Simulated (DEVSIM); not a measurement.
System: TiN/SiO2/n-Ge capacitor, at 300 K.

Layer 1 from the left is SiO2, thickness (nm) 8.60. Layer 2 from the left is Ge, thickness (nm) 1500, Nd (cm⁻³) 1.6e17.

Metal gate on the left, work function 4.7 eV. Fixed charge at the semiconductor interface 0 cm⁻² (in units of +e); no interface traps.

The device is made up for the run: typed textbook-type constants, with dimensions and the other settings drawn at random. Values at 300 K.

SiO2: gap (eV) 9, affinity (eV) 0.9, permittivity 3.9. Ge: gap (eV) 0.664, affinity (eV) 4, permittivity 16, Nc (cm⁻³) 1.04e19, Nv (cm⁻³) 6e18.

Model (solved in DEVSIM): 1D Poisson equation in equilibrium, Boltzmann statistics, complete ionisation; no quantum confinement or tunnelling. Metal contacts follow the ideal Schottky-Mott rule: no Fermi-level pinning, no interface dipoles.

Question: What does the simulation give for the minimum of the low-frequency capacitance, the flat-band voltage?

Answer: minimum of the low-frequency capacitance 0.149 μF/cm²; flat-band voltage 0.59 V.
